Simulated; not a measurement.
# Pressure series in RuSb2

Take RuSb2 (space group Pnnm, No. 58; a = 5.957 Å, b = 6.663 Å, c = 3.176 Å) as the base.

Cell and atoms are relaxed at each pressure.

Calculations: PBEsol (plane waves to 420 eV, PAW, no SOC).

Notes on the quantities. enthalpy: H = E + PV relative to the base's energy.

```csv
case,shortest interatomic distance,enthalpy
base,2.617 Å,–
pressure 0.3 GPa,2.615 Å,+0.04 eV/atom
pressure 0.7 GPa,…,+0.09 eV/atom
pressure 1.5 GPa,…,+0.20 eV/atom
```

Problem. Some entries are withheld; estimate them.

Solution. 
- pressure 0.7 GPa, shortest interatomic distance: 2.612 Å
- pressure 1.5 GPa, shortest interatomic distance: 2.607 Å

Load acts through the strain it causes; cell and atoms are relaxed under it. No phonon test of stability was made. All final runs are without spin polarisation.

The program is an electronic-structure code.
